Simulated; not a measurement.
## KTaO3: pressure series

The parent structure is KTaO₃ in the cubic perovskite structure (space group Pm-3m, No. 221).

```yaml
crystal:
  lattice:
    - [3.98530, 0.00000, 0.00000]
    - [0.00000, 3.98530, 0.00000]
    - [0.00000, 0.00000, 3.98530]
  atoms:
    - { symbol: K, position: [0.00000, 0.00000, 0.00000] }
    - { symbol: Ta, position: [0.50000, 0.50000, 0.50000] }
    - { symbol: O, position: [0.50000, 0.00000, 0.50000] }
    - { symbol: O, position: [0.00000, 0.50000, 0.50000] }
    - { symbol: O, position: [0.50000, 0.50000, 0.00000] }
```

Cell and atoms are relaxed at each pressure.

All numbers come from PBEsol, scalar-relativistic without spin-orbit coupling.

```json
[
 {"pressure (GPa)": "-2", "band gap (eV)": "2.11"},
 {"pressure (GPa)": "-1", "band gap (eV)": "2.12"},
 {"pressure (GPa)": "0", "band gap (eV)": "2.14"},
 {"pressure (GPa)": "0.3", "band gap (eV)": "?"},
 {"pressure (GPa)": "1.5", "band gap (eV)": "2.15"},
 {"pressure (GPa)": "3", "band gap (eV)": "2.17"},
 {"pressure (GPa)": "5", "band gap (eV)": "2.18"},
 {"pressure (GPa)": "7.5", "band gap (eV)": "2.21"},
 {"pressure (GPa)": "10", "band gap (eV)": "2.23"}
]
```

Question: Fit E_g = E₀ + αP + βP² to the rows shown and predict the withheld row.

Answer: Least squares on the printed values gives E₀ = 2.13 eV, α = 11.2 meV/GPa, β = -0.17 meV/GPa² (largest residual 0.01 eV); this predicts 2.14 eV, and the run gives 2.14 eV, in agreement.

Spin-orbit coupling, missing from the scalar runs, can matter with Ta. Load acts through the strain it causes; cell and atoms are relaxed under it. Stability against distortions was not tested. No other phases were tried under pressure.
